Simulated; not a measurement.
Phonon-limited resistivity of TaN (P-62m) against temperature in μΩ·cm, PBEsol, DFPT electron-phonon coupling, linearised Boltzmann equation run with an electronic-structure code, harmonic crystal at a fixed cell. x, y and z are the axes of this cell:
```yaml
crystal:
  lattice:
    - [5.18025, 0.00000, 0.00000]
    - [-2.59012, 4.48623, 0.00000]
    - [0.00000, 0.00000, 2.89466]
  atoms:
    - { symbol: Ta, position: [0.00000, 0.00000, 0.00000] }
    - { symbol: Ta, position: [0.33333, 0.66667, 0.50000] }
    - { symbol: Ta, position: [0.66667, 0.33333, 0.50000] }
    - { symbol: N, position: [0.39331, 0.00000, 0.00000] }
    - { symbol: N, position: [0.60669, 0.60669, 0.00000] }
    - { symbol: N, position: [0.00000, 0.39331, 0.00000] }
```

| T | ρ (x, y) | ρ (z) |
|---|---|---|
| 50 K | 0.23 | 0.20 |
| 77 K | 0.98 | 0.88 |
| 100 K | 1.85 | 1.75 |
| 150 K | ? | 3.9 |
| 200 K | ? | 6.3 |
| 250 K | 8.5 | 8.8 |
| 273 K | 9.6 | ? |
| 300 K | 10.9 | 11.3 |

Question: Complete the blanks.

Answer: 
- 150 K, ρ (x, y): 3.9
- 200 K, ρ (x, y): 6.2
- 273 K, ρ (z): 9.9

A metal at this level (no band gap). Only scattering by harmonic phonons is included (no impurities, grain boundaries, electron-electron scattering or thermal expansion). Spin-orbit coupling is left out, which matters with elements this heavy. Halving the electron mesh (20x20x28) moves the resistivity by up to 11 %. Smearing 0.20 eV; phonons on a 3x3x5 q mesh, which this run doesn't test and which matters most at low temperature.
